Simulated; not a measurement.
Al (fcc), Σ9 (114) [1-10] symmetric tilt. One Li atom replaces one Al atom in a bicrystal of 34 atoms (one solute to 35 Å² of one boundary, a high coverage); atoms relaxed, cell held. Energies count from the site farthest from both boundaries, which lies only 3.9 Å away; negative means that the solute is drawn to the site. The cell is neutral. k-points: Γ-centred 3×11×2 mesh; occupations: Fermi-Dirac, 0.10 eV; spin polarisation not allowed. Spin-orbit coupling is left out.

Sites tried, by distance from the nearest boundary plane (Å): 0.00, 0.00, 1.35, 1.38.

**Question.** Does Li segregate by PBE, and with what energy at each site?

**Answer.** 0.00 Å: -0.09 eV; 0.00 Å: 0.12 eV; 1.35 Å: 0.12 eV; 1.38 Å: 0.09 eV. The most favoured site tried binds it by 0.09 eV.
